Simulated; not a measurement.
The starting structures come from a database of crystals and need not be the phases stable at ambient conditions.

 Where the default PAW files enter, the runs use the earlier of the program's two default sets.

Input:

```
RuSi
1.0
    4.70860     0.00000     0.00000
    0.00000     4.70860     0.00000
    0.00000     0.00000     4.70860
Si Ru
4 4
Cartesian
  3.94383   3.11907   3.11907
  3.11907   1.58953   0.76477
  1.58953   3.94383   1.58953
  0.76477   0.76477   3.94383
  0.60934   1.74496   1.74496
  1.74496   2.96364   4.09926
  2.96364   0.60934   2.96364
  4.09926   4.09926   0.60934
```

Space group of this cell: P2_13. The cell is taken as given.

The current runs along the normal of the first two printed vectors, the (001) plane. All runs by the program, plane waves and PAW, without spin-orbit coupling; the base is r2SCAN. Gaps are read on a 6×6×6 k-mesh, and κ is the slowest decay on a 6×6 mesh across the current, so both can shift on denser meshes.

```
run                                                      mean pressure (GPa)  gap (eV)  mid-gap κ (1/Å)
-------------------------------------------------------  -------------------  --------  ---------------
base                                                                    -0.3      0.35            0.128
all lengths scaled by 1.02                                             -13.8      0.33            0.128
lda in place of r2scan                                                  -6.8      0.25            0.108
lengths across the current scaled by 1.02, ions clamped                 -9.7      0.28            0.143
pbesol in place of r2scan                                               -2.4       [?]            0.108
```

Question: Complete the blanks.

Answer: 
- pbesol in place of r2scan, gap (eV): 0.27
